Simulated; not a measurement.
Starting structure for the (332) surface of beta tin in its 1x1 cell, outermost plane spacing 1.06 Å in the ideal cut.

```xyz
20
Lattice="6.4055 0.0000 0.0000 0.0000 8.3935 0.0000 0.0000 0.0000 26.0000" Properties=species:S:1:pos:R:3 pbc="T T T"
Sn     1.2186     4.1968     8.2442
Sn     4.4214     2.0984     8.2442
Sn     2.4372     0.0000     9.3010
Sn     5.6400     6.2951     9.3010
Sn     3.6559     4.1968    10.3579
Sn     0.4531     2.0984    10.3579
Sn     4.8745     0.0000    11.4147
Sn     1.6717     6.2951    11.4147
Sn     6.0931     4.1968    12.4716
Sn     2.8904     2.0984    12.4716
Sn     0.9062     0.0000    13.5284
Sn     4.1090     6.2951    13.5284
Sn     2.1249     4.1968    14.5853
Sn     5.3276     2.0984    14.5853
Sn     3.3435     0.0000    15.6421
Sn     0.1407     6.2951    15.6421
Sn     4.5621     4.1968    16.6990
Sn     1.3594     2.0984    16.6990
Sn     5.7807     0.0000    17.7558
Sn     2.5780     6.2951    17.7558
```

Level of theory: PBE (plane waves to 420 eV, PAW).

Set-up: 20 atoms, 9.5 Å thick at the start (thin: moves, energy gain and levels are this slab's own, not those of a thick crystal's surface); mesh 6x5x1; 0.1 eV smearing; dipole correction on; all atoms relaxed; held to the start's symmetry, so lower structures may exist; no spin, no spin-orbit, no U.

Question: Which atoms move most when this structure relaxes, how far, and what energy is gained?

Answer: the energy falls by 0.68 eV. Moves over a fifth of the largest (Å, atoms counted from 1):

```csv
atom,Δx,Δy,Δz
Sn3,0.17,0.94,0.12
Sn4,0.17,-0.94,0.12
Sn17,-0.17,0.94,-0.12
Sn18,-0.17,-0.94,-0.12
Sn1,0.06,-0.85,-0.39
Sn2,0.06,0.85,-0.39
Sn19,-0.06,-0.85,0.39
Sn20,-0.06,0.85,0.39
Sn5,-0.61,-0.10,0.01
Sn6,-0.61,0.10,0.01
Sn15,0.61,-0.10,-0.01
Sn16,0.61,0.10,-0.01
Sn7,0.14,-0.49,-0.07
Sn8,0.14,0.49,-0.07
Sn13,-0.14,-0.49,0.07
Sn14,-0.14,0.49,0.07
Sn9,0.21,0.31,-0.05
Sn10,0.21,-0.31,-0.05
Sn11,-0.21,0.31,0.05
Sn12,-0.21,-0.31,0.05
```

Even the middle atoms (Sn9 to Sn12) shift by 0.31 Å along y, so the slab keeps no bulk-like core, and a thicker one may relax differently.

Path of the relaxation:

```json
[
 {"step": "1", "E − E_final (eV)": "0.677", "largest force component (eV/Å)": "0.371"},
 {"step": "3", "E − E_final (eV)": "0.433", "largest force component (eV/Å)": "0.066"},
 {"step": "4", "E − E_final (eV)": "0.399", "largest force component (eV/Å)": "0.058"},
 {"step": "6", "E − E_final (eV)": "0.313", "largest force component (eV/Å)": "0.143"},
 {"step": "8", "E − E_final (eV)": "0.147", "largest force component (eV/Å)": "0.081"},
 {"step": "10", "E − E_final (eV)": "0.043", "largest force component (eV/Å)": "0.058"},
 {"step": "12", "E − E_final (eV)": "0.019", "largest force component (eV/Å)": "0.040"},
 {"step": "15", "E − E_final (eV)": "0.000", "largest force component (eV/Å)": "0.012"}
]
```
